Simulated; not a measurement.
Consider interstitial H in polar orthorhombic ZrO2 with all lengths changed by +1 %, charge state +1. Level of theory: PBE, PAW (plane waves to 420 eV).

Cell of 96 host sites held at the strained lattice (strain from the relaxed PBE one, atoms relaxed); the Γ point alone; Fermi-Dirac width 0.01 eV, spin-restricted; finite-size errors left in. Static, classical nuclei. The host's phase is taken as given; its stability against other phases was not computed. The charge state is imposed; whether it is stable for some Fermi level was not computed. Sites that were not tried may lie lower.

Barriers: single points on a 2×2×2 k-point mesh shifted by half a step at the bands' geometries.

A. several atoms move together, H the farthest; the atom moves 1.38 Å along (-0.13, 0.22, 0.06) of the unit cell; the moving atom starts with neighbours O at 1.00, O at 1.76, O at 2.13 Å and ends with O at 1.03, O at 1.56 Å; the start lies 0.15 eV above the lowest site run; saddle order not checked.
B. one H atom jumps by itself; the atom moves 2.13 Å along (-0.30, -0.24, -0.11) of the unit cell; the moving atom starts with neighbours O at 0.98, O at 2.00 Å and ends with O at 1.00, O at 1.76, O at 2.13 Å; saddle order not checked.
C. one H atom jumps by itself; the atom moves 1.37 Å along (0.20, -0.13, -0.11) of the unit cell; the moving atom starts with neighbours O at 0.98, O at 2.00 Å and ends with O at 1.00, O at 1.76, O at 2.13 Å; saddle order not checked.

Order them by forward barrier (lowest first) at the level PBE, PAW.

C (0.36 eV), A (0.55 eV), B (0.83 eV)
